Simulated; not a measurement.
Structure of amorphous Si24O30C8N6H6 (periodic cell): The frame is taken from the quench, at a set temperature of 300 K (mean kinetic temperature of the stretch 378 K), run with the CHGNet potential and a short-range wall. O and N atoms were pushed apart under 1.9 Å during the dynamics, to hinder bonds among them. The volume is set by the preparation, not predicted. It is a model cell: composition and starting density were chosen by hand, and all elements were melted together. Levels lie close to the Fermi energy in this frame, and no moments were tried. The stretch lasted under a few ps.

```
C4H3N3O15Si12
1.0
   10.03839     0.00000     0.00000
    0.00000    10.03839     0.00000
    0.00000     0.00000    10.03839
Si O C N H
24 30 8 6 6
Direct
  0.30404   0.91597   0.50014
  0.82581   0.10644   0.15333
  0.48437   0.34898   0.80257
  0.61217   0.25674   0.33785
  0.72769   0.81355   0.06272
  0.83691   0.04274   0.91170
  0.19947   0.48642   0.96656
  0.48176   0.06885   0.69840
  0.23511   0.51997   0.21646
  0.46618   0.33957   0.53463
  0.16604   0.40947   0.50763
  0.47488   0.32281   0.08959
  0.92412   0.41234   0.85030
  0.12695   0.14765   0.38614
  0.35838   0.74137   0.87948
  0.98879   0.62827   0.63832
  0.07251   0.95324   0.27331
  0.88225   0.33199   0.12820
  0.08344   0.85820   0.84236
  0.28183   0.14942   0.17161
  0.45140   0.68583   0.61065
  0.87948   0.38747   0.42986
  0.00769   0.69925   0.10522
  0.82681   0.11774   0.58551
  0.93319   0.04286   0.27559
  0.89943   0.54154   0.74928
  0.76054   0.27015   0.44956
  0.43315   0.16278   0.11248
  0.55924   0.31182   0.94309
  0.84133   0.69674   0.10215
  0.47468   0.61100   0.29578
  0.11754   0.51848   0.61228
  0.76460   0.89476   0.92493
  0.04045   0.76485   0.71007
  0.29679   0.32209   0.54719
  0.87220   0.40814   0.26603
  0.47449   0.72205   0.77121
  0.69604   0.13590   0.24758
  0.85032   0.41977   0.99649
  0.05628   0.77269   0.97168
  0.31179   0.75853   0.55791
  0.05048   0.79326   0.23417
  0.20946   0.27801   0.10025
  0.17999   0.47666   0.35638
  0.25054   0.86550   0.85584
  0.57062   0.48264   0.73407
  0.98537   0.17741   0.56744
  0.57955   0.77442   0.53941
  0.59156   0.71735   0.03759
  0.27438   0.59644   0.88087
  0.34255   0.03596   0.61356
  0.57075   0.36259   0.21615
  0.08594   0.40388   0.88202
  0.27230   0.19500   0.32783
  0.39300   0.64778   0.21253
  0.56767   0.87457   0.45241
  0.44768   0.91002   0.38281
  0.03295   0.27048   0.47147
  0.46003   0.75832   0.02988
  0.49595   0.50553   0.61850
  0.29916   0.38822   0.08945
  0.79881   0.17953   0.77294
  0.00732   0.00585   0.85377
  0.83431   0.30002   0.76352
  0.11091   0.55308   0.10128
  0.50875   0.24283   0.66959
  0.37986   0.75266   0.14132
  0.14758   0.97343   0.42315
  0.00791   0.06740   0.77393
  0.41717   0.85080   0.29852
  0.34086   0.36513   0.81661
  0.18503   0.01503   0.15274
  0.66359   0.91506   0.42247
  0.47479   0.99903   0.31906
```

Calculation: PBE, scalar-relativistic without spin-orbit coupling (plane waves to 420 eV, PAW). Sampling: the zone centre alone; Fermi-Dirac width 0.02 eV; no spin polarisation. One k-point is coarse where levels lie close to the Fermi energy, as here: forces can move by some tenths of an eV/Å on a denser mesh.

What static pressure (without the ions' kinetic part) does the frame have on this sampling and cutoff?

1.70 GPa

Give the forces on the atoms.


```csv
atom,Fx,Fy,Fz
Si1,-0.79,1.14,0.49
Si2,0.27,-2.05,-0.01
Si3,1.88,1.16,-1.58
Si4,0.95,-0.98,0.94
Si5,0.70,0.74,1.72
Si6,0.97,-0.53,1.03
Si7,-1.26,-0.18,0.46
Si8,0.71,0.59,0.08
Si9,1.55,0.63,-2.30
Si10,-0.74,0.95,0.15
Si11,-0.38,-1.25,-0.31
Si12,0.60,-1.04,-0.98
Si13,0.25,2.57,-1.13
Si14,0.51,-0.55,-0.09
Si15,-0.83,0.54,-0.21
Si16,-0.43,-1.99,-0.36
Si17,-1.73,-1.71,-0.46
Si18,0.42,0.08,-0.40
Si19,1.33,-1.46,-1.18
Si20,0.39,-0.84,-1.58
Si21,1.10,-0.96,0.70
Si22,0.52,0.75,0.86
Si23,-0.31,-0.53,-0.24
Si24,-1.16,-0.46,-1.06
O25,-0.89,-0.62,-0.96
O26,0.40,0.04,1.25
O27,-1.15,0.17,0.32
O28,0.26,-0.35,0.45
O29,-0.76,0.58,1.35
O30,1.17,-0.33,-0.22
O31,0.63,0.09,0.25
O32,0.14,1.05,0.48
O33,0.01,0.27,-1.65
O34,0.45,1.02,0.44
O35,0.34,0.72,-0.84
O36,-0.11,1.13,-0.34
O37,-0.39,0.71,-1.68
O38,-1.63,1.00,0.30
O39,0.08,0.04,0.88
O40,-0.98,-0.27,0.91
O41,-0.01,0.45,-0.25
O42,0.52,1.03,0.32
O43,-1.39,-1.34,-0.48
O44,-0.43,-0.48,1.99
O45,0.20,-0.39,-0.58
O46,-0.60,-0.54,1.12
O47,-0.44,-0.09,1.28
O48,-0.50,0.99,-0.58
O49,-2.00,0.35,-0.24
O50,0.82,1.41,-0.54
O51,-0.77,-1.25,-1.24
O52,0.38,0.14,-0.35
O53,-0.32,-0.62,-0.61
O54,0.55,-0.64,0.09
C55,-1.12,-3.64,4.12
C56,0.89,-1.67,0.51
C57,0.42,2.17,-0.44
C58,0.33,1.94,0.42
C59,0.50,-0.27,1.74
C60,-0.56,0.10,-1.06
C61,0.74,1.04,0.25
C62,0.43,-1.03,-0.09
N63,-2.05,1.26,0.34
N64,0.49,-0.98,-0.12
N65,-1.88,1.92,0.98
N66,0.21,-2.15,0.85
N67,0.36,2.62,-4.23
N68,1.54,-0.36,1.40
H69,0.98,0.31,-0.48
H70,-0.09,-1.24,-0.61
H71,-0.34,0.19,0.26
H72,1.27,0.93,-0.26
H73,0.12,0.12,0.00
H74,-0.33,-0.16,0.99
```
(forces in eV/Å)
